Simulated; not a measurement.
A structure of (CdSe)7/(HgSe)3 zinc blende (110) superlattice on CdSe (CdSe held in this type, which need not be the stable form) off equilibrium:

```
CELL_PARAMETERS angstrom
      4.38166     0.00000     0.00000
      0.00000     6.19481     0.00000
      0.00000     0.00000    22.03425
ATOMIC_POSITIONS crystal
  Cd 0.00000 0.00000 0.00000
  Se 0.50000 0.25000 0.00000
  Cd 0.50000 0.50000 0.09943
  Se 0.00000 0.75000 0.09943
  Cd 0.00000 0.00000 0.19886
  Se 0.50000 0.25000 0.19886
  Cd 0.50000 0.50000 0.29829
  Se 0.00000 0.75000 0.29829
  Cd 0.00000 0.00000 0.39771
  Se 0.50000 0.25000 0.39771
  Cd 0.50000 0.50000 0.49714
  Se 0.00000 0.75000 0.49714
  Cd 0.00000 0.00000 0.59657
  Se 0.50000 0.25000 0.59657
  Hg 0.50000 0.50000 0.69695
  Se 0.00000 0.75000 0.69695
  Hg 0.00000 0.00000 0.79829
  Se 0.50000 0.25000 0.79829
  Hg 0.50000 0.50000 0.89962
  Se 0.00000 0.75000 0.89962
```

Computed with PBE (plane waves to 420 eV, PAW). No spin–orbit coupling. Its k-point mesh 7×5×2, Fermi–Dirac width 0.01 eV.

What forces act on the atoms (eV/Å, in the order given), and what is the pressure?


```json
[
 {"atom": "Cd1", "Fx": "0.000", "Fy": "-0.012", "Fz": "-0.030"},
 {"atom": "Se2", "Fx": "0.000", "Fy": "-0.072", "Fz": "0.027"},
 {"atom": "Cd3", "Fx": "0.000", "Fy": "0.006", "Fz": "0.006"},
 {"atom": "Se4", "Fx": "0.000", "Fy": "-0.008", "Fz": "-0.009"},
 {"atom": "Cd5", "Fx": "0.000", "Fy": "0.002", "Fz": "0.004"},
 {"atom": "Se6", "Fx": "0.000", "Fy": "-0.003", "Fz": "-0.002"},
 {"atom": "Cd7", "Fx": "0.000", "Fy": "0.002", "Fz": "0.000"},
 {"atom": "Se8", "Fx": "0.000", "Fy": "-0.001", "Fz": "0.000"},
 {"atom": "Cd9", "Fx": "0.000", "Fy": "0.002", "Fz": "-0.004"},
 {"atom": "Se10", "Fx": "0.000", "Fy": "-0.003", "Fz": "0.002"},
 {"atom": "Cd11", "Fx": "0.000", "Fy": "0.006", "Fz": "-0.006"},
 {"atom": "Se12", "Fx": "0.000", "Fy": "-0.008", "Fz": "0.009"},
 {"atom": "Cd13", "Fx": "0.000", "Fy": "-0.012", "Fz": "0.030"},
 {"atom": "Se14", "Fx": "0.000", "Fy": "-0.072", "Fz": "-0.027"},
 {"atom": "Hg15", "Fx": "0.000", "Fy": "-0.058", "Fz": "0.036"},
 {"atom": "Se16", "Fx": "0.000", "Fy": "0.133", "Fz": "0.004"},
 {"atom": "Hg17", "Fx": "0.000", "Fy": "-0.078", "Fz": "0.000"},
 {"atom": "Se18", "Fx": "0.000", "Fy": "0.099", "Fz": "0.000"},
 {"atom": "Hg19", "Fx": "0.000", "Fy": "-0.058", "Fz": "-0.036"},
 {"atom": "Se20", "Fx": "0.000", "Fy": "0.133", "Fz": "-0.004"}
]
```

Pressure: 0.18 GPa.
